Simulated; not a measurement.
A bare Ru wire along [11-20], 33 atoms a period, off equilibrium:

```
CELL_PARAMETERS angstrom
     25.50000     0.00000     0.00000
      0.00000    24.00000     0.00000
      0.00000     0.00000     2.72000
ATOMIC_POSITIONS crystal
  Ru 0.22287 0.50000 0.50000
  Ru 0.28446 0.41063 0.50000
  Ru 0.28446 0.58937 0.50000
  Ru 0.31525 0.32125 0.00000
  Ru 0.31525 0.50000 0.00000
  Ru 0.31525 0.67875 0.00000
  Ru 0.37683 0.41063 0.00000
  Ru 0.37683 0.58937 0.00000
  Ru 0.40762 0.32125 0.50000
  Ru 0.40762 0.50000 0.50000
  Ru 0.40762 0.67875 0.50000
  Ru 0.46921 0.23187 0.50000
  Ru 0.46921 0.41063 0.50000
  Ru 0.46921 0.58937 0.50000
  Ru 0.46921 0.76812 0.50000
  Ru 0.50000 0.32125 0.00000
  Ru 0.50000 0.50000 0.00000
  Ru 0.50000 0.67875 0.00000
  Ru 0.56158 0.23187 0.00000
  Ru 0.56158 0.41063 0.00000
  Ru 0.56158 0.58937 0.00000
  Ru 0.56158 0.76812 0.00000
  Ru 0.59238 0.32125 0.50000
  Ru 0.59238 0.50000 0.50000
  Ru 0.59238 0.67875 0.50000
  Ru 0.65396 0.41063 0.50000
  Ru 0.65396 0.58937 0.50000
  Ru 0.68475 0.32125 0.00000
  Ru 0.68475 0.50000 0.00000
  Ru 0.68475 0.67875 0.00000
  Ru 0.74634 0.41063 0.00000
  Ru 0.74634 0.58937 0.00000
  Ru 0.77713 0.50000 0.50000
```

Computed with PBE (plane waves to 420 eV, PAW). Mesh 1×1×24. No spin polarisation, so a magnetic state wasn't tested. Periodic along z alone, with about 11 Å of vacuum beside it. An idealised model, cut from the bulk lattice. Fermi–Dirac width 0.05 eV.

**Question.** What forces act on the atoms (eV/Å, in the order given)?

**Answer.** 
```
atom      Fx      Fy     Fz
----  ------  ------  -----
Ru1    1.506   0.000  0.000
Ru2    0.417   0.171  0.000
Ru3    0.417  -0.171  0.000
Ru4    1.075   1.338  0.000
Ru5   -0.757   0.000  0.000
Ru6    1.075  -1.338  0.000
Ru7   -0.805  -0.986  0.000
Ru8   -0.805   0.986  0.000
Ru9   -0.424  -0.033  0.000
Ru10   0.111   0.000  0.000
Ru11  -0.424   0.033  0.000
Ru12   1.185   1.253  0.000
Ru13  -0.129  -0.288  0.000
Ru14  -0.129   0.288  0.000
Ru15   1.185  -1.253  0.000
Ru16  -0.149  -1.149  0.000
Ru17  -0.093   0.000  0.000
Ru18  -0.149   1.149  0.000
Ru19  -1.393   1.316  0.000
Ru20   0.103  -0.028  0.000
Ru21   0.103   0.028  0.000
Ru22  -1.393  -1.316  0.000
Ru23   0.830  -0.461  0.000
Ru24   0.022   0.000  0.000
Ru25   0.830   0.461  0.000
Ru26   0.478  -0.655  0.000
Ru27   0.478   0.655  0.000
Ru28  -0.758   0.971  0.000
Ru29   0.981   0.000  0.000
Ru30  -0.758  -0.971  0.000
Ru31  -0.951   0.585  0.000
Ru32  -0.951  -0.585  0.000
Ru33  -0.731   0.000  0.000
```
